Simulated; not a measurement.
An input for TiSe2 on TiSe2 (TiSe2 octahedral (1T); facing atoms over hollows or bridges):

Input:
```yaml
crystal:
  lattice:
    - [3.482973049, 0.0, 0.0]
    - [-1.741486525, 3.016343143, 0.0]
    - [0.0, 0.0, 27.3]
  atoms:
    - { symbol: Se, position: [0.6666667, 0.3333333, 0.3296703] }
    - { symbol: Ti, position: [0.0, 0.0, 0.3864469] }
    - { symbol: Se, position: [0.3333333, 0.6666667, 0.4432234] }
    - { symbol: Se, position: [0.6666667, 0.3333333, 0.5567766] }
    - { symbol: Ti, position: [0.0, 0.0, 0.6135531] }
    - { symbol: Se, position: [0.3333333, 0.6666667, 0.6703297] }
  symmetry: { detect: true }
basis:
  ecutwfc: 420
  ecutrho_ratio: 4
  xc_grid: 2
kpoints:
  mp_grid: { grid: [15, 15, 1] }
hamiltonian:
  xc: pbe
  dispersion: none
  pseudopotentials: { kind: paw }
scf:
  n_extra_bands: 19
  occupations: { method: fermi_dirac, width: 0.05 }
output:
  forces: true
  eigenstates:
    kpoints:
      - [0.0, 0.0, 0]
      - [0.333333, 0.333333, 0]
      - [-0.5, 0.0, 0]
      - [0.166667, 0.166667, 0]
    e_range: [-3, 3.5]
    localisation: true
efield:
  axis: 3
  dipole_correction: true
relax:
  f_tol: 0.012
  max_steps: 80
```

The numbers are results of PBE (plane waves to 420 eV, PAW), not measurements. Spin–orbit coupling is left out; the runs are not spin-polarised. Its k-point mesh 15×15×1, Fermi–Dirac width 0.05 eV. A dipole correction is on.

Problem. Write the closing report of this run, without the band table and long remarks, to eight decimals at most.

Solution. 
```
SCF converged after 7 iterations
Free energy (F): -26882.370800 eV
Harris-Foulkes:  -26882.370800 eV  (|F-HF|=7.95e-9)
Internal energy: -26882.356812 eV  (E = F + TS)
E sigma→0 (E₀):  -26882.363806 eV
Entropy (-TS):   -0.013988 eV (-2.331 meV/atom)
Fermi energy:    1.457765 eV
Dipole field:    D = 0.000000 V/Å  (p = 0.000000 e·Å, saw-weighted, corrected)
Work function:   Φ+ = 5.2959 eV   Φ− = 5.2959 eV
Levels:          The Fermi level and band energies are counted from a zero that moves with the ramp; work functions are not
--- Per-component energies (eV) ---
  E_band       = -2559.529340
  E_kinetic    = 1018.730637
  E_local      = -99276.329744  (includes V_loc(G=0)·N_el)
  E_nonlocal   = -2370.234675
  E_hartree    = 49084.531327
  E_xc         = -613.728056
  E_vxc        = -639.093449  (∫ρ·V_xc dr)
  E_paw        = -9737.856807  (= ΣΔE_a)
  E_vpaw       = 538.326044  (= ΣTr[D̂ρ^β])
  E_aug_tail   = -0.002176  (compensation charges beyond the density's cutoff)
  E_efield     = 0.000000  (sawtooth field / dipole correction)
  E_vefield    = 0.000000  (∫n·V_field dr)
  E_ewald      = 35012.532681
  E_smearing   = -0.013988  (= −TS)
  E_closure    = 0.000000  (closes the sum)
  Σ components = -26882.370800   (vs F -26882.370800, Δ=0.00e0)
--- Forces (eV/Å), atoms counted from 1 ---
  atom   1  Se     0.00000000     0.00000000    -0.00188045
  atom   2  Ti    0.00000000    0.00000000     0.00275887
  atom   3  Se    0.00000000     0.00000000    -0.00147108
  atom   4  Se     0.00000000    0.00000000     0.00147098
  atom   5  Ti     0.00000000     0.00000000    -0.00275885
  atom   6  Se    0.00000000    0.00000000     0.00188053
  max |Σ_I F_I| component: 1.78e-9 eV/Å
--- Relaxed structure (6 steps of the walk, 6 accepted, 0 SCFs on fresh bases) ---
  F+E_penalty+E_count = -26882.37080041 eV   max|allowed force component| = 2.759e-3 eV/Å
  atoms:
    - { symbol: Se, position: [0.66666667, 0.33333333, 0.31797249] }
    - { symbol: Ti, position: [0.0, 0.0, 0.37567170] }
    - { symbol: Se, position: [0.33333333, 0.66666667, 0.43324272] }
    - { symbol: Se, position: [0.66666667, 0.33333333, 0.56675728] }
    - { symbol: Ti, position: [0.0, 0.0, 0.62432830] }
    - { symbol: Se, position: [0.33333333, 0.66666667, 0.68202751] }
```

Cost: roughly 4 core-minutes.
